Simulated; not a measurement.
Base system: MgO in the rock salt structure (space group Fm-3m, No. 225; a = 4.2544 Å). Axes: x, y, z lie along the cube axes.

Levels (PAW, earlier PAW set): PBE (420 eV, without spin-orbit coupling); r2SCAN (500 eV, no SOC).

Its gap is 4.46 eV with PBE and 5.35 eV with r2SCAN.

The change: tensor shear ε_xz = +1.38 % (engineering shear γ = 0.0276), atoms relaxed at fixed cell.

With PBE the gap becomes 4.35 eV.

If the r2SCAN correction stayed the same, what would the r2SCAN gap be, and what does the r2SCAN run give?

A rigid correction of +0.89 eV gives 5.24 eV. The r2SCAN run gives 5.23 eV, so the two effects roughly add.

Single points use the geometry relaxed with PBE. The cells carry an imposed strain or load. No phonon test of stability was made.
